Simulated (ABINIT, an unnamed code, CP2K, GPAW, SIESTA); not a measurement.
# GaN (P6_3mc, 4 atoms in the cell) computed with different codes at matched settings

Band-structure calculation.

```xyz
4
Lattice="3.1376 0.0000 0.0000 -1.5688 2.7172 0.0000 0.0000 0.0000 5.1088" Properties=species:S:1:pos:R:3 pbc="T T T"
Ga     1.5688     0.9057     2.5497
Ga     0.0000     1.8115     5.1041
N      1.5688     0.9057     4.4749
N      0.0000     1.8115     1.9205
```

Shared settings, as the unnamed code writes them: kpoints.mp_grid.grid = 6 6 4; scf.occupations.method = fermi_dirac; scf.occupations.width = 0.05 eV. Potentials and cutoffs stand in the table.

```csv
code,model,gap along the path (eV),smallest direct gap (eV),cutoff
CP2K,"PBE, GPW, DZVP-MOLOPT-SR-GTH basis, GTH-PBE potentials (GTH_POTENTIALS)",2.22,2.22,grid 600 Ry
GPAW,"PBE, GPAW PAW datasets PBE (gpaw-data 1.0.1)",2.36,2.36,950 eV
ABINIT,"PBE, PAW (JTH v2.0 PBE PAW)",2.22,2.22,26 Ha
SIESTA,"GGA PBE, numerical atomic orbitals DZP, PseudoDojo PBE standard norm-conserving potentials (rewritten from UPF to PSML)",2.31,2.31,grid 400 Ry
unnamed code,"PBE, PAW files",2.23,2.23,default
```

The spread over the programs that give each value: gap along the path within 0.14 eV; smallest direct gap within 0.14 eV. GPAW's Ga dataset keeps the 3d electrons in the core (16 valence electrons in the cell, against 36 in CP2K and SIESTA), so its gap, the largest here, isn't a like-for-like comparison.

CP2K and SIESTA use small atom-centred bases, whose incompleteness enters pressures, forces and empty levels differently from a plane-wave cutoff.

The starting cell comes from a database of computed structures (which also holds hypothetical and non-ambient phases and stackings), without a prior relaxation at this level. Its lattice was rescaled by a random factor within 2.5 % of one. Here the cell is compressed (about 16 GPa in the unnamed code), which widens the gap of GaN.

Left out of this page: Quantum ESPRESSO (not drawn, or without a comparable value); FLEUR (with a known weakness of the program).

Keys are those of the unnamed code.
